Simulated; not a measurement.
Structure of liquid or glassy (it is in mid-quench) Si24O49Cu2 (periodic cell): The frame is taken from the quench, at a set temperature of 2537 K (mean kinetic temperature of the ramp that ends there 2707 K), run with the CHGNet potential and a short-range wall. O atoms were pushed apart under 1.9 Å during the dynamics, to hinder bonds among them. The volume is set by the preparation, not predicted. It is a model cell: composition and starting density were chosen by hand, and all elements were melted together. The stretch lasted under a few ps.

```
Cu2O49Si24
1.0
   10.39544     0.00000     0.00000
    0.00000    10.39544     0.00000
    0.00000     0.00000    10.39544
Si O Cu
24 49 2
Direct
  0.67386   0.75454   0.84437
  0.67026   0.14683   0.64933
  0.41679   0.87186   0.91255
  0.44278   0.50278   0.17230
  0.29833   0.52546   0.65993
  0.90735   0.35433   0.96996
  0.29015   0.69112   0.38557
  0.70646   0.08186   0.87954
  0.99780   0.71564   0.36778
  0.75536   0.79056   0.56285
  0.44954   0.21130   0.97868
  0.67172   0.35597   0.15123
  0.25910   0.24996   0.52125
  0.96730   0.07149   0.00909
  0.05313   0.55979   0.84045
  0.91658   0.44982   0.25167
  0.07790   0.99186   0.26997
  0.39153   0.09771   0.71323
  0.44227   0.17855   0.24270
  0.48908   0.51748   0.90011
  0.95771   0.21225   0.48021
  0.26255   0.64972   0.02355
  0.29451   0.89432   0.18783
  0.94323   0.83853   0.78954
  0.57890   0.12030   0.97979
  0.29059   0.10667   0.60717
  0.81475   0.19250   0.55277
  0.40465   0.53943   0.76491
  0.65587   0.76463   0.69450
  0.32776   0.20542   0.38462
  0.68786   0.23664   0.76275
  0.76508   0.42293   0.26116
  0.31383   0.74716   0.89682
  0.60937   0.22411   0.21858
  0.99427   0.99494   0.84939
  0.05382   0.72708   0.80998
  0.51405   0.11280   0.61756
  0.41880   0.34232   0.23561
  0.11662   0.24525   0.51302
  0.98183   0.57769   0.28780
  0.19793   0.77075   0.10905
  0.34029   0.36880   0.60183
  0.90630   0.50426   0.86548
  0.22709   0.00448   0.28461
  0.70217   0.02220   0.73497
  0.14504   0.55045   0.98374
  0.00506   0.84029   0.28209
  0.32749   0.63839   0.54864
  0.95062   0.34464   0.37656
  0.03497   0.08250   0.15392
  0.34766   0.93214   0.05214
  0.38916   0.19565   0.83390
  0.33198   0.17483   0.07865
  0.63058   0.57851   0.86489
  0.48603   0.37362   0.94932
  0.01912   0.04265   0.40499
  0.15662   0.67962   0.41520
  0.86149   0.69531   0.46047
  0.15370   0.52876   0.71772
  0.33868   0.58164   0.25805
  0.67028   0.84901   0.44221
  0.37364   0.81555   0.30610
  0.96242   0.42235   0.09978
  0.38967   0.95117   0.77583
  0.88729   0.83042   0.65362
  0.99014   0.22627   0.94712
  0.76328   0.31963   0.02742
  0.82299   0.81349   0.86432
  0.49575   0.03539   0.28303
  0.58401   0.51181   0.14526
  0.80675   0.06372   0.03228
  0.57672   0.84296   0.93183
  0.39508   0.57899   0.03725
  0.56873   0.97285   0.44879
  0.30108   0.01660   0.46232
```

Calculation: PBE, scalar-relativistic without spin-orbit coupling (plane waves to 420 eV, PAW). Sampling: the zone centre alone; Fermi-Dirac width 0.1 eV; no spin polarisation.

### Question
What static pressure (without the ions' kinetic part) does the frame have on this sampling and cutoff?

### Answer
-2.34 GPa

### Question
Give the DFT forces beside those of the CHGNet potential, and the mean absolute difference of the components.

### Answer

```csv
atom,Fx,Fy,Fz,Fx CHGNet,Fy CHGNet,Fz CHGNet
Si1,0.80,-2.44,0.42,1.43,-2.04,0.91
Si2,0.92,-0.65,-4.53,1.29,0.21,-4.03
Si3,-2.80,-0.32,0.26,-2.75,-0.70,0.46
Si4,-5.19,-5.15,5.24,-5.32,-4.31,5.16
Si5,0.29,-1.31,-3.56,0.12,-1.02,-3.29
Si6,-0.99,2.64,1.97,-0.54,2.43,1.69
Si7,11.67,-1.79,-1.58,12.02,-2.20,-1.61
Si8,-0.83,3.72,3.67,-0.71,3.46,3.18
Si9,-1.74,-3.60,1.42,-1.59,-3.82,1.43
Si10,1.84,-0.17,-1.25,2.34,-0.52,-0.57
Si11,-1.43,0.84,-1.53,-0.94,0.84,-1.66
Si12,0.14,0.67,2.60,0.67,0.78,2.23
Si13,7.11,0.91,-0.53,6.66,1.33,0.06
Si14,-1.26,1.48,-3.63,-1.33,1.82,-3.43
Si15,2.32,3.88,0.45,2.03,3.82,0.59
Si16,-0.14,-3.99,0.49,0.02,-4.19,0.17
Si17,-6.26,-0.82,3.73,-5.83,-0.71,3.34
Si18,2.70,-1.03,4.37,2.73,-0.93,5.02
Si19,0.09,2.50,0.77,-0.28,2.13,0.10
Si20,0.30,0.40,-2.83,0.21,0.55,-3.22
Si21,0.83,0.38,-4.07,0.98,0.34,-4.35
Si22,-5.61,5.24,-2.29,-5.67,5.25,-2.49
Si23,1.45,-3.24,0.29,0.21,-3.01,-0.27
Si24,6.37,2.15,1.02,6.53,2.23,1.20
O25,0.94,-0.95,-1.71,0.14,-0.44,-1.33
O26,-4.30,2.03,-0.15,-4.44,2.30,-0.33
O27,0.51,-0.67,-0.12,-0.08,-1.02,0.03
O28,2.12,-0.05,3.58,1.99,0.03,3.42
O29,0.14,-0.56,-3.33,-0.19,-0.43,-3.94
O30,0.18,0.07,0.57,0.42,-0.50,0.52
O31,0.74,2.99,5.22,0.53,3.18,5.46
O32,-0.85,0.09,-0.86,-1.17,0.02,-0.73
O33,1.56,-0.23,0.69,1.74,-0.39,0.57
O34,0.35,1.38,-1.74,0.22,1.61,-1.39
O35,-0.41,-1.33,2.13,-0.30,-1.80,2.02
O36,-1.03,-1.42,0.70,-1.15,-1.05,0.75
O37,3.04,1.19,-1.04,3.22,0.82,-1.59
O38,-0.48,4.49,-2.01,-0.43,4.21,-1.97
O39,-7.42,0.16,1.13,-6.60,0.18,1.37
O40,0.99,3.12,0.37,0.97,3.20,0.39
O41,0.94,-0.32,2.25,1.01,-0.54,2.78
O42,-2.50,0.41,-0.70,-2.60,-0.01,-0.90
O43,1.85,-3.17,0.54,1.75,-3.10,0.37
O44,1.96,-1.64,-1.94,2.59,-1.76,-1.86
O45,1.23,-4.45,1.68,1.38,-4.74,1.45
O46,0.23,0.53,-1.89,0.27,0.36,-1.86
O47,1.23,2.49,-1.48,1.38,2.37,-1.59
O48,0.84,-0.22,-1.45,1.23,-0.22,-1.49
O49,0.45,-1.93,0.58,0.56,-1.94,0.48
O50,-0.72,-0.78,-3.13,-0.59,-0.88,-2.88
O51,3.21,0.87,-2.78,3.54,1.29,-2.49
O52,-0.75,-0.51,-1.29,-0.79,-0.70,-1.66
O53,3.44,0.52,1.32,3.54,0.46,1.77
O54,-0.18,3.01,1.26,-0.19,2.93,1.39
O55,0.22,-1.84,1.24,0.19,-1.98,1.80
O56,-1.61,3.28,1.46,-1.70,3.38,1.56
O57,-12.24,1.26,0.66,-12.92,1.47,0.47
O58,0.93,1.08,0.28,0.72,1.21,0.42
O59,-1.43,-0.97,0.83,-1.32,-1.22,0.71
O60,-0.44,1.02,2.00,-0.37,1.05,2.10
O61,3.29,-3.05,2.31,3.10,-2.80,2.06
O62,-1.97,-1.39,1.35,-1.87,-1.19,1.25
O63,0.54,0.08,1.50,0.54,0.24,2.11
O64,0.60,-0.28,1.37,0.53,-0.13,1.06
O65,-1.01,1.09,-4.93,-1.48,1.11,-5.90
O66,-0.02,-1.13,-0.43,0.13,-1.11,-0.59
O67,-0.98,0.41,-1.30,-1.62,0.63,-1.07
O68,-7.31,-2.50,5.90,-7.48,-2.68,6.17
O69,-1.92,0.50,0.07,-1.66,0.42,0.22
O70,5.66,-1.30,-1.21,5.51,-1.59,-1.34
O71,0.04,-0.64,-3.59,0.23,-0.95,-3.38
O72,-1.23,-0.10,-0.21,-1.38,-0.12,-0.17
O73,2.82,-1.94,-1.45,3.01,-2.12,-1.25
Cu74,-2.48,2.99,-0.96,-2.60,3.00,-0.89
Cu75,0.65,-2.00,-2.18,0.21,-1.79,-2.72
```
(forces in eV/Å)
Mean absolute difference 0.243 eV/Å against an r.m.s. DFT component of 2.57 eV/Å.
